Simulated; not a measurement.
Starting structure for a constructed model of the (110) surface of bcc V, a pseudomorphic layer of Ge in the host's stacking (bottom of the slab: a bare face, its two planes held).

```
CELL_PARAMETERS angstrom
      2.59563     0.00000     0.00000
     -0.86521     2.44719     0.00000
      0.00000     0.00000    29.50000
ATOMIC_POSITIONS crystal
  V  0.50000 0.50000 0.27931
  V  0.00000 0.00000 0.35115
  V  0.50000 0.50000 0.42299
  V  0.00000 0.00000 0.49483
  V  0.50000 0.50000 0.56667
  V  0.00000 0.00000 0.63852
  Ge 0.50000 0.50000 0.72069
```

Computed with PBE (plane waves to 420 eV, PAW).

Slab: 7 atoms, 13.0 Å thick at the start; k 15x15x1, smearing 0.1 eV, dipole-corrected; 2 atoms held, the rest relaxed; start symmetry kept, larger cells not searched; no spin, no spin-orbit, no U. Held atoms (counted from 1): 1, 2.

Q: Which atoms move most when this structure relaxes, how far, and what energy is gained?

A: the energy falls by 0.068 eV. It is one candidate, not shown to be the stable structure of the face. Moves over a fifth of the largest (Å, atoms counted from 1):

```csv
atom,Δx,Δy,Δz
Ge7,0.00,0.00,-0.22
```

Path of the relaxation:

| step | E − E_final (eV) | largest force component (eV/Å) |
|---|---|---|
| 1 | 0.068 | 0.628 |
| 2 | 0.011 | 0.364 |
| 3 | 0.000 | 0.062 |
| 4 | 0.000 | 0.003 |
